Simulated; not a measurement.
Start of a relaxation of fcc Ag (1 1 1) on zinc-blende BN (1 1 1) (film strained to the substrate, started from cuts of the bulks and a machine-learned relaxation; slabs B28N28 and Ag12, which can lie off the formulas), prepared with a machine-learned potential:

```
CELL_PARAMETERS angstrom
      5.12629     0.00000    -0.00267
      2.56314     4.43950     0.00237
     -0.97392     1.68527    25.58477
ATOMIC_POSITIONS crystal
  B  0.42816 0.52529 0.06281
  B  0.92830 0.52490 0.06230
  B  0.42833 0.02452 0.06292
  B  0.92856 0.02474 0.06281
  B  0.12569 0.16102 0.14341
  B  0.62565 0.16099 0.14300
  B  0.12571 0.66070 0.14340
  B  0.62608 0.66064 0.14343
  B  0.82368 0.79632 0.22476
  B  0.32370 0.79626 0.22476
  B  0.82368 0.29624 0.22478
  B  0.32374 0.29625 0.22476
  B  0.52179 0.43151 0.30642
  B  0.02178 0.43156 0.30638
  B  0.52183 0.93152 0.30641
  B  0.02180 0.93154 0.30641
  B  0.22022 0.06659 0.38840
  B  0.72024 0.06645 0.38847
  B  0.22009 0.56656 0.38842
  B  0.72021 0.56646 0.38841
  B  0.91846 0.70090 0.47079
  B  0.41848 0.70162 0.47061
  B  0.91951 0.20078 0.47075
  B  0.41862 0.20158 0.47076
  B  0.61899 0.33516 0.55352
  B  0.11860 0.33527 0.55439
  B  0.61778 0.83708 0.55392
  B  0.11639 0.83494 0.55387
  N  0.09946 0.68709 0.07441
  N  0.59971 0.68691 0.07448
  N  0.09961 0.18683 0.07450
  N  0.59969 0.18687 0.07524
  N  0.79856 0.32106 0.15962
  N  0.29903 0.32109 0.15960
  N  0.79854 0.82162 0.15959
  N  0.29869 0.82127 0.15954
  N  0.49729 0.95602 0.24275
  N  0.99729 0.95601 0.24276
  N  0.49728 0.45602 0.24276
  N  0.99727 0.45605 0.24270
  N  0.19547 0.59113 0.32478
  N  0.69559 0.59108 0.32478
  N  0.19553 0.09121 0.32477
  N  0.69556 0.09110 0.32481
  N  0.89405 0.22606 0.40658
  N  0.39388 0.22628 0.40658
  N  0.89380 0.72606 0.40659
  N  0.39380 0.72626 0.40648
  N  0.59116 0.86168 0.48786
  N  0.09240 0.86026 0.48784
  N  0.59268 0.36185 0.48777
  N  0.09237 0.36093 0.48807
  N  0.29350 0.49350 0.57008
  N  0.79129 0.49808 0.56986
  N  0.28857 0.99530 0.56999
  N  0.78987 0.99718 0.56946
  Ag 0.19872 0.93079 0.65627
  Ag 0.52025 0.26718 0.65567
  Ag 0.86110 0.59081 0.65549
  Ag 0.56687 0.89116 0.74613
  Ag 0.89787 0.22442 0.74601
  Ag 0.23117 0.55872 0.74604
  Ag 0.93539 0.85472 0.83861
  Ag 0.26857 0.18818 0.83849
  Ag 0.60207 0.52123 0.83846
  Ag 0.30392 0.81963 0.92957
  Ag 0.63659 0.15358 0.92975
  Ag 0.96936 0.48705 0.92969
```

Method: PBE (plane waves to 420 eV, PAW). Spin–orbit coupling is left out; the runs are not spin-polarised. Its k-point mesh 6×6×1, Fermi–Dirac width 0.05 eV.

Held fixed: cell quantities a, b, gamma; free forces relaxed under 0.04 eV/Å.

Question: What does it relax into, and how much energy is released?

Answer: The energy falls by 2.845 eV, and the end has space group P1.

```
CELL_PARAMETERS angstrom
      5.12629     0.00000    -0.00547
      2.56314     4.43950    -0.00305
     -0.98842     1.66296    24.56096
ATOMIC_POSITIONS crystal
  B  0.42124 0.53124 0.04494
  B  0.92447 0.52618 0.04589
  B  0.42195 0.02549 0.04462
  B  0.92319 0.02617 0.04489
  B  0.12238 0.16150 0.13047
  B  0.62167 0.16240 0.13042
  B  0.12228 0.66215 0.13059
  B  0.62272 0.66203 0.13066
  B  0.82177 0.79698 0.21602
  B  0.32192 0.79670 0.21602
  B  0.82183 0.29657 0.21599
  B  0.32189 0.29660 0.21599
  B  0.52148 0.43130 0.30159
  B  0.02147 0.43135 0.30158
  B  0.52152 0.93133 0.30159
  B  0.02149 0.93138 0.30159
  B  0.22124 0.06600 0.38718
  B  0.72118 0.06592 0.38719
  B  0.22104 0.56604 0.38720
  B  0.72116 0.56583 0.38720
  B  0.92050 0.70024 0.47299
  B  0.42080 0.70060 0.47301
  B  0.92143 0.20004 0.47295
  B  0.42088 0.20092 0.47295
  B  0.62260 0.33541 0.56004
  B  0.12122 0.33391 0.56015
  B  0.61949 0.83534 0.56034
  B  0.12144 0.83296 0.56036
  N  0.09697 0.68655 0.06536
  N  0.59900 0.68593 0.06536
  N  0.09716 0.18539 0.06501
  N  0.59526 0.18793 0.06418
  N  0.79665 0.32085 0.15084
  N  0.29669 0.32099 0.15088
  N  0.79658 0.82169 0.15095
  N  0.29707 0.82087 0.15104
  N  0.49641 0.95572 0.23653
  N  0.99649 0.95571 0.23653
  N  0.49640 0.45565 0.23650
  N  0.99631 0.45579 0.23643
  N  0.19598 0.59038 0.32204
  N  0.69604 0.59027 0.32204
  N  0.19609 0.09038 0.32205
  N  0.69608 0.09030 0.32206
  N  0.89597 0.22469 0.40755
  N  0.39572 0.22522 0.40754
  N  0.89542 0.72492 0.40756
  N  0.39560 0.72507 0.40756
  N  0.59404 0.86098 0.49288
  N  0.09490 0.85839 0.49290
  N  0.59651 0.35986 0.49282
  N  0.09555 0.35936 0.49287
  N  0.29639 0.49227 0.57732
  N  0.79517 0.49652 0.57734
  N  0.29253 0.99449 0.57739
  N  0.79369 0.99524 0.57742
  Ag 0.19582 0.93027 0.66519
  Ag 0.52459 0.26577 0.66355
  Ag 0.86012 0.59329 0.66522
  Ag 0.56525 0.89423 0.76046
  Ag 0.89774 0.22570 0.76041
  Ag 0.22992 0.56018 0.75992
  Ag 0.93766 0.85705 0.85673
  Ag 0.26815 0.19068 0.85733
  Ag 0.59932 0.52497 0.85660
  Ag 0.30657 0.82077 0.95771
  Ag 0.64434 0.15052 0.95596
  Ag 0.96748 0.49226 0.95302
```
